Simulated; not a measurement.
Start of a relaxation of (BeTe)1/(ZnSe)3 zinc blende (110) superlattice on Ge (the substrate's cell is 0.3 % off cubic on its mesh, so the two in-plane strains differ):

```
CELL_PARAMETERS angstrom
      4.07765     0.00000     0.00000
      0.00000     5.75065     0.00000
      0.00000     0.00000     8.05902
ATOMIC_POSITIONS crystal
  Be 0.00000 0.00000 0.00000
  Te 0.50000 0.25000 0.00000
  Zn 0.50000 0.50000 0.24851
  Se 0.00000 0.75000 0.24851
  Zn 0.00000 0.00000 0.50000
  Se 0.50000 0.25000 0.50000
  Zn 0.50000 0.50000 0.75149
  Se 0.00000 0.75000 0.75149
```

Level of theory: PBE (plane waves to 420 eV, PAW). Spin–orbit coupling is left out. Its k-point mesh 6×4×3, Fermi–Dirac width 0.01 eV.

Held fixed: cell quantities a, b, angles; free forces relaxed under 0.02 eV/Å.

**Question.** What does it relax into, and how much energy is released?

**Answer.** The energy falls by 0.409 eV, and the end has space group Pmm2, which the start had and the run cannot lower.

```
CELL_PARAMETERS angstrom
      4.07765     0.00000     0.00000
      0.00000     5.75065     0.00000
      0.00000     0.00000     8.01158
ATOMIC_POSITIONS crystal
  Be 0.00000 0.97081 0.00000
  Te 0.50000 0.21296 0.00000
  Zn 0.50000 0.51055 0.24991
  Se 0.00000 0.76152 0.24050
  Zn 0.00000 0.01164 0.50000
  Se 0.50000 0.26046 0.50000
  Zn 0.50000 0.51055 0.75009
  Se 0.00000 0.76152 0.75950
```
